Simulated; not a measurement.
Step 4 of a relaxation of a melt-quenched model of amorphous Al28O45Sb2. It is a model cell: composition and starting density were chosen by hand, and all elements were melted together.

```
Al28O45Sb2
1.0
    9.34050     0.06192    -0.05416
    0.06192     9.68588    -0.17352
   -0.05416    -0.17352     9.40221
Al O Sb
28 45 2
Direct
  0.00731   0.23493   0.84609
  0.89107   0.54608   0.72326
  0.56405   0.97827   0.03978
  0.66441   0.47308   0.48894
  0.13486   0.73189   0.50247
  0.76833   0.20009   0.61480
  0.32136   0.96071   0.78911
  0.36576   0.48603   0.42277
  0.40751   0.65222   0.69811
  0.11023   0.04082   0.59278
  0.62597   0.71876   0.25684
  0.35160   0.23369   0.98982
  0.54923   0.28304   0.20898
  0.83429   0.77774   0.99536
  0.40736   0.22254   0.62770
  0.13786   0.54108   0.16586
  0.41784   0.53555   0.04534
  0.82981   0.74397   0.48868
  0.57284   0.42671   0.79743
  0.13819   0.73327   0.89993
  0.07457   0.03161   0.01592
  0.29262   0.08243   0.31604
  0.22049   0.44437   0.83226
  0.65186   0.86736   0.73768
  0.62068   0.02236   0.45393
  0.06837   0.87716   0.26430
  0.33709   0.77149   0.21293
  0.79858   0.48771   0.05964
  0.31487   0.64442   0.51617
  0.52891   0.39115   0.37287
  0.37214   0.33004   0.80655
  0.27673   0.89735   0.33683
  0.24808   0.44427   0.02446
  0.95887   0.14641   0.67627
  0.50399   0.84896   0.15216
  0.95368   0.68369   0.87539
  0.48534   0.58247   0.87963
  0.23076   0.61909   0.77865
  0.29392   0.36243   0.54925
  0.74459   0.16060   0.42688
  0.96137   0.87488   0.09550
  0.67283   0.85572   0.38697
  0.13442   0.04011   0.19186
  0.24519   0.69461   0.05793
  0.69708   0.89021   0.92536
  0.44954   0.61385   0.23116
  0.90878   0.13723   0.96995
  0.45853   0.83219   0.73481
  0.59503   0.26295   0.68763
  0.16463   0.87094   0.63256
  0.97594   0.48390   0.10529
  0.75789   0.46384   0.87017
  0.73745   0.35845   0.17998
  0.27528   0.10164   0.68311
  0.16640   0.18530   0.94216
  0.75561   0.72854   0.66564
  0.97233   0.86201   0.42918
  0.14387   0.14374   0.43864
  0.98687   0.62540   0.56309
  0.37855   0.18861   0.18576
  0.13281   0.69358   0.29160
  0.17510   0.91195   0.90259
  0.80837   0.40397   0.59438
  0.50439   0.36378   0.04312
  0.04018   0.40470   0.78343
  0.44712   0.10706   0.45574
  0.53658   0.52457   0.62607
  0.43485   0.05755   0.92591
  0.68373   0.01321   0.63759
  0.73616   0.66360   0.10405
  0.72735   0.60950   0.38646
  0.21297   0.43640   0.30886
  0.64905   0.11002   0.15483
  0.84504   0.18192   0.19715
  0.09231   0.34996   0.46558
```

The numbers are results of PBE, scalar-relativistic without spin-orbit coupling (plane waves to 420 eV, PAW), not measurements. Sampling: the zone centre alone; Fermi-Dirac width 0.02 eV; no spin polarisation.

Question: Predict the force on each atom.

Answer: 
| atom | Fx | Fy | Fz |
|---|---|---|---|
| Al1 | 0.10 | 0.06 | -0.08 |
| Al2 | 0.00 | 0.17 | 0.15 |
| Al3 | -0.01 | 0.08 | -0.05 |
| Al4 | -0.01 | 0.02 | 0.08 |
| Al5 | 0.08 | -0.12 | 0.02 |
| Al6 | -0.07 | 0.06 | 0.03 |
| Al7 | 0.02 | -0.15 | -0.10 |
| Al8 | 0.28 | 0.11 | 0.01 |
| Al9 | 0.00 | 0.02 | 0.08 |
| Al10 | 0.02 | 0.06 | -0.01 |
| Al11 | 0.07 | 0.05 | 0.00 |
| Al12 | -0.04 | 0.03 | -0.08 |
| Al13 | -0.12 | 0.05 | -0.02 |
| Al14 | 0.00 | -0.10 | -0.04 |
| Al15 | -0.01 | -0.06 | -0.06 |
| Al16 | 0.04 | 0.03 | -0.01 |
| Al17 | -0.03 | 0.07 | -0.06 |
| Al18 | -0.17 | 0.04 | 0.08 |
| Al19 | 0.00 | 0.00 | -0.03 |
| Al20 | -0.09 | 0.05 | -0.03 |
| Al21 | 0.00 | 0.06 | 0.02 |
| Al22 | 0.09 | 0.10 | 0.06 |
| Al23 | 0.04 | 0.05 | 0.02 |
| Al24 | -0.05 | -0.06 | -0.01 |
| Al25 | 0.01 | -0.07 | 0.06 |
| Al26 | -0.07 | -0.07 | -0.02 |
| Al27 | 0.04 | -0.07 | -0.12 |
| Al28 | 0.01 | 0.18 | -0.10 |
| O29 | -0.04 | 0.07 | 0.01 |
| O30 | 0.03 | -0.02 | 0.08 |
| O31 | -0.07 | -0.02 | 0.06 |
| O32 | 0.00 | 0.04 | 0.08 |
| O33 | 0.00 | -0.04 | 0.00 |
| O34 | 0.02 | 0.05 | -0.04 |
| O35 | -0.09 | -0.02 | 0.04 |
| O36 | 0.01 | -0.01 | -0.03 |
| O37 | -0.01 | -0.04 | -0.01 |
| O38 | 0.01 | -0.08 | -0.06 |
| O39 | -0.07 | -0.06 | 0.08 |
| O40 | 0.19 | 0.17 | -0.39 |
| O41 | 0.00 | 0.12 | 0.05 |
| O42 | 0.08 | -0.01 | -0.06 |
| O43 | -0.11 | 0.06 | 0.04 |
| O44 | -0.02 | -0.05 | 0.13 |
| O45 | 0.00 | -0.01 | 0.00 |
| O46 | 0.03 | 0.00 | -0.01 |
| O47 | -0.09 | 0.03 | 0.38 |
| O48 | -0.04 | -0.06 | -0.05 |
| O49 | 0.00 | 0.01 | 0.00 |
| O50 | 0.06 | 0.08 | -0.09 |
| O51 | 0.01 | -0.17 | 0.08 |
| O52 | 0.02 | -0.04 | -0.05 |
| O53 | -0.12 | -0.04 | 0.03 |
| O54 | -0.04 | 0.02 | -0.03 |
| O55 | -0.03 | 0.03 | -0.02 |
| O56 | 0.05 | -0.07 | -0.03 |
| O57 | 0.05 | 0.06 | -0.03 |
| O58 | -0.05 | -0.04 | 0.00 |
| O59 | 0.00 | -0.12 | 0.02 |
| O60 | -0.06 | -0.01 | 0.01 |
| O61 | -0.07 | 0.05 | 0.04 |
| O62 | 0.00 | -0.05 | -0.05 |
| O63 | -0.07 | -0.20 | -0.09 |
| O64 | 0.05 | -0.01 | 0.04 |
| O65 | 0.02 | 0.00 | -0.07 |
| O66 | 0.01 | 0.01 | -0.01 |
| O67 | 0.00 | 0.00 | -0.06 |
| O68 | 0.03 | 0.08 | 0.14 |
| O69 | 0.06 | 0.19 | -0.13 |
| O70 | -0.02 | -0.01 | 0.00 |
| O71 | -0.03 | -0.05 | 0.00 |
| O72 | -0.11 | -0.12 | 0.00 |
| O73 | -0.47 | -0.09 | -0.15 |
| Sb74 | 0.72 | -0.30 | 0.44 |
| Sb75 | 0.04 | 0.08 | -0.09 |
(forces in eV/Å)
